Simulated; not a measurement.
**A computed series for HfO2: alloy series**

The reference is HfO2 in the fluorite structure (space group Fm-3m, No. 225; a = 5.059 Å).

The other end (x = 1) is ZrO$_{2}$ in the fluorite structure (space group Fm-3m, No. 225): 10.98 Å³/atom, gap 3.89 eV; this end may not be an ambient phase.

Zr replaces a fraction x of Hf; each row is one arrangement (x, atoms in the cell, space group), with cell and atoms relaxed from ideal fluorite sites. All cells kept their starting symmetry.

The values are results of r2SCAN (PAW; 500 eV plane waves; scalar-relativistic without spin-orbit coupling), earlier PAW set, not measurements.

```json
[
 {"change": "base", "volume per atom": "10.79 Å³", "band gap": "4.30 eV"},
 {"change": "x(Zr) = 0.25, 12 atoms, C2/m", "volume per atom": "10.84 Å³", "band gap": "4.11 eV"},
 {"change": "x(Zr) = 0.333, 9 atoms, Immm", "volume per atom": "10.85 Å³", "band gap": "4.05 eV"},
 {"change": "x(Zr) = 0.333, 9 atoms, P-3m1", "volume per atom": "10.85 Å³", "band gap": "4.05 eV"},
 {"change": "x(Zr) = 0.5, 12 atoms, I4_1/amd", "volume per atom": "?", "band gap": "?"},
 {"change": "x(Zr) = 0.75, 12 atoms, Pmmm", "volume per atom": "10.93 Å³", "band gap": "3.88 eV"},
 {"change": "x(Zr) = 0.75, 12 atoms, I4/mmm", "volume per atom": "10.93 Å³", "band gap": "3.91 eV"},
 {"change": "x(Zr) = 0.75, 12 atoms, P4/mmm", "volume per atom": "10.93 Å³", "band gap": "3.87 eV"}
]
```

### Question
What belongs in the blanks?

### Answer

- x(Zr) = 0.5, 12 atoms, I4_1/amd, volume per atom: 10.89 Å³
- x(Zr) = 0.5, 12 atoms, I4_1/amd, band gap: 4.02 eV

Each cell is one ordered arrangement of few atoms, which overstates ordering effects compared with a random alloy. With Hf present, leaving out spin-orbit coupling can change the band edges. No phonon test of stability was made; cubic ZrO2 and HfO2 are known to be unstable at low temperature against oxygen shifts towards the tetragonal phase, which these cells don't show and which would change the gaps. This is not the structure that HfO2 has at room temperature and ambient pressure. This is not the structure that ZrO2 has at room temperature and ambient pressure.
